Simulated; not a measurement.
Consider the following.

```
BF
1.0
    3.61390     0.00000     0.00000
   -1.80695     3.12973     0.00000
    0.00000     0.00000     5.29151
B F
2 2
Direct
  0.33333   0.66667   0.25000
  0.66667   0.33333   0.75000
  0.33333   0.66667   0.75000
  0.66667   0.33333   0.25000
```

No spin polarisation.

Method: r2SCAN+rVV10, no SOC. Γ-centred 11×11×6 mesh, Fermi–Dirac width 0.05 eV.

Predict the gap character.

Direct at H.

Predict the space group.

P6_3/mmc (No. 194).

What is the computed band gap?

1.86 eV.

Swap products start from the parent's structure and symmetry; they can be hypothetical, and stability was not tested.
